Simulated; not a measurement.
# PbTe, pressure series

Start from PbTe in the rock salt structure (space group Fm-3m, No. 225; a = 6.534 Å).

Cell and atoms are relaxed at each pressure.

Method: r2SCAN, PAW, 500 eV (no spin-orbit coupling).

Before the change:

Band gap: 1.09 eV

**Question.** The aim is a band gap between 0.65 eV and 0.72 eV. Which of these changes reaches it?
(A) pressure 15 GPa
(B) pressure 22.5 GPa
(C) pressure 9 GPa

**Answer.** C, pressure 9 GPa. It gives 0.69 eV; pressure 22.5 GPa gives 0.21 eV; pressure 15 GPa gives 0.47 eV. Changes not listed may reach it too

Spin-orbit coupling, missing from these runs, strongly narrows the gap of PbTe at ambient pressure and can invert the band edges at L under load, so these gaps hold for the scalar calculation only. Load acts through the strain it causes; cell and atoms are relaxed under it. Whether these cells are dynamically stable was not tested. No other phases were tried under pressure: real PbTe leaves the rock salt structure below all three pressures listed, so the cells here are hypothetical compressed rock salt.
